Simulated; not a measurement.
Junctions of GaP and GaAs (0001), wurtzite type (GaP and GaAs held in this type, which need not be the stable form), 6/6 superlattices on the lattice of GaP with an added in-plane strain; offsets are GaAs less GaP, HSE06 edges on the PBE line-up. Strains without a usable line-up are left out.

Levels used, each named beside its values: PBE (plane waves to 420 eV, PAW); HSE06 (plane waves to 420 eV, PAW). Geometries and values that name no level are of the first. No spin–orbit coupling; PBE gaps are too small against experiment. HSE06 ran on meshes of its own (6×6×3); its edges and gaps are taken over the mesh and over extra points off it, mostly where PBE has its edges.

| lattice | added strain (%) | valence offset (eV) |
|---|---|---|
| GaP | -2 | 0.78 |
| GaP | -1 | withheld |
| GaP | 0 | 0.69 |
| GaP | 1 | 0.65 |
| GaP | 3 | 0.53 |

Problem. Fit y = a + b x to the rows shown by least squares, with x the second column and y the third, and predict the withheld row.

Solution. The fit gives a = 0.687 and b = -0.0496, with a root-mean-square miss of 0.008 on the rows shown. At x = -1 it predicts 0.74; the run gives 0.74, a miss of 0.00.
